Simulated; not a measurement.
# Step by step: formation energy of the neutral Cu_i in SnS2 (CdI2 type, P-3m1)

We look at the formation energy of the neutral Cu_i in SnS2 (CdI2 type, P-3m1). Reaction: 32 SnS2 (CdI2 type) + Cu (fcc) → cell A.

A: a supercell of 96 sites of SnS2 (CdI2 type, P-3m1) with Cu off the lattice sites (4 S at 2.13–2.31 Å); an odd number of electrons; spin state with PBE: no moments.

Setting: static, neutral cells (PAW) whose structures rest at the PBE+D3(BJ) level. The program runs with its default PAW set. Larger cells are relaxed from a start prepared with the learned potential CHGNet, on a coarser mesh till forces fall under 0.03 eV/Å, which some starts already meet. Spin-orbit coupling is left out. The d electrons get no Hubbard U. Mesh and cell size may move defect energies by 0.1 eV or more. The value holds for the reservoirs listed; other chemical potentials shift it.

Total energies of the cells in eV, at zero smearing width. They compare only within one column; the weights balance every element.

```tsv
cell	atoms	weight	PBE+D3(BJ)
A: SnS2:Cu_i	97	+1	-257198.06507
SnS2 (CdI2 type)	96	−1	-250572.77713
Cu (fcc)	1	−1	-6625.76761
```

PBE+D3(BJ): (-257198.06507) − (-250572.77713) − (-6625.76761) = 0.480 eV.

What follows from the PBE+D3(BJ) value: With the reservoirs of the reaction as written, and without entropy terms or charged states, the share of sites that hold the defect in equilibrium is exp(−0.48 eV/k_BT) = 3.8×10^-3 at 1000 K.
